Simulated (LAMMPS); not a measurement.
Pressure dependence of ZnO (wurtzite) at 1350 K, from the crystal.

Model: classical MD, Buckingham potential of Lewis and Catlow, J. Phys. C 18, 1149 (1985), first set, used with rigid ions (no shells), PPPM sums, short-range terms cut at 10 Å, modified for these runs by an r^-4 repulsive force inside the short-range force's maximum (LAMMPS).

```csv
P (GPa),state,volume,coordination number of O by Zn
0,crystal; no diffusion seen in 21 ps,12.099 ± 0.002 Å³/atom,4.01 (counted to 2.58 Å)
2,crystal; no diffusion seen in 21 ps,11.907 ± 0.002 Å³/atom,4.01 (counted to 2.54 Å)
5,crystal; no diffusion seen in 21 ps,11.625 ± 0.003 Å³/atom,4.03 (counted to 2.54 Å)
```

Caution: the potential ionic pair potential lewis1985a is fitted to static crystal properties with a polarisable anion, which is rigid here.

Caution: a run this short can hold a crystal over, or a liquid under, the potential's own melting point, which these runs don't give.

Estimate the isothermal bulk modulus at zero pressure. A parabola P(ln V) through the three points gives −dP/d ln V = 130 GPa at zero pressure.

States go by the mean squared displacement: a species diffuses where it passes 1.5 Å², still rises and gives D over 1e-6 cm²/s; a crystal has left its structure where atoms lie 0.35 Å off their sites on average or a cubic box changes its shape by 3 %, or the axial ratios of another lie 8 % off the starting cell's, which the potential's own relaxation can also do.

The ± values are statistical; the model's systematic error is not in them.
